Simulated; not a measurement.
Band offsets of CdO less CaO at a (110) junction, both in the rock salt type on the lattice of CaO, plain interfaces, from a 7/7 superlattice relaxed at PBE. Every level ran on that geometry; hybrids on coarser meshes.

Levels used, each named beside its values: PBE (plane waves to 420 eV, PAW); HSE06 (plane waves to 420 eV, PAW); HSE06 with spin-orbit coupling (plane waves to 420 eV, PAW). Geometries and values that name no level are of the first. Values not marked SOC have no spin–orbit coupling; PBE gaps are too small against experiment. Its k-point mesh 9×7×2, Fermi–Dirac width 0.01 eV. HSE06 ran on meshes of its own (6×4×6, 5×4×1, 5×4×5); its edges and gaps are taken over the mesh and over extra points off it, mostly where PBE has its edges.

```json
[
 {"level": "HSE06", "valence offset (eV)": "+0.40", "conduction offset (eV)": "-4.19", "alignment": "–"},
 {"level": "HSE06+SOC", "valence offset (eV)": "+0.39", "conduction offset (eV)": "-4.19", "alignment": "type I"}
]
```

Question: Why is there no PBE row?

Answer: PBE closes the gap, or all but closes it, in a layer or in the superlattice, so band counts don't tell its edges and its line-up can't be trusted.
